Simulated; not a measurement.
For MoPt₂ (Immm, No. 71), LDA (PAW) gives:

equilibrium volume per atom: 14.61 Å³/atom
bulk modulus B0: 322 GPa
cohesive energy: 7.86 eV/atom
formation enthalpy: -0.415 eV/atom

Q: What does r²SCAN (PAW) give for the same quantities?

A: 
- equilibrium volume per atom: 15.11 Å³/atom (goes up by 3.4 %)
- bulk modulus: 294 GPa (decreases by 8.7 %)
- cohesive energy: 6.05 eV/atom (shrinks by 1.81 eV/atom)
- formation enthalpy: -0.388 eV/atom (moves by +0.027 eV/atom)

Changes are worked out from the printed values.

Unless a cell is named, each level is at its own relaxed cell (LDA 14.61, r²SCAN 15.11 Å³/atom).

Levels without +SOC leave out spin–orbit coupling, which shifts energies and cells of such heavy elements.

Caveats: the relaxation could not lower the start's symmetry, so the cell can be a saddle point above a distorted one (LDA, r²SCAN). The program's density-functional and Hartree–Fock values are scalar-relativistic unless marked +SOC, with PAW data made under PBE.
